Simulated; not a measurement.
Results of r²SCAN (PAW) for PbF₄ (I4/mmm, No. 139).

Settings: plane-wave cutoff 500 eV, 14×14×14 k mesh, Fermi–Dirac smearing 0.05 eV, scalar-relativistic PAW data made under PBE.

Computed at the level's own relaxed cell.

Problem. What does this level give for the equilibrium volume per atom, equilibrium lattice constant a, c axis length and band gap?

Solution. 
- equilibrium volume per atom: 14.68 Å³/atom
- equilibrium lattice constant a: 4.295 Å
- c axis length: 7.961 Å
- band gap: 2.72 eV (on the SCF k mesh)

Spin–orbit coupling is not included; with these elements it can move the gap by several tenths of an eV or more.

Computing time: very roughly 5 core-minutes.

The program is a code for electronic structure.
